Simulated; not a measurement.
We consider CaTiO3 (Pnma, No. 62), described by r²SCAN (PAW).

Numerical settings: plane-wave cutoff 560 eV, 6×6×6 k mesh, Fermi–Dirac smearing 0.01 eV, no spin polarisation, scalar-relativistic PAW data made under PBE.

On both sides of the equilibrium volume: at 10.918 Å³/atom the pressure is 4.02 GPa and the direct gap at Γ 2.864 eV; at 11.364 Å³/atom they are -3.63 GPa and 2.787 eV. The fitted bulk modulus is 191 GPa.

Work out the volume deformation potential of this gap and its pressure coefficient, in two ways.

a_V = dE_g/d ln V = (2.787 − 2.864)/ln(11.364/10.918) = -1.92 eV. Since dP = −B d ln V, dE_g/dP = −a_V/B = 10 meV/GPa. Straight from the pressures: (2.864 − 2.787)/(4.02 − (-3.63)) = 10 meV/GPa. At this level and over this range the gap at Γ widens under pressure.

Note: the relaxation could not lower the start's symmetry, so the cell can be a saddle point above a distorted one.
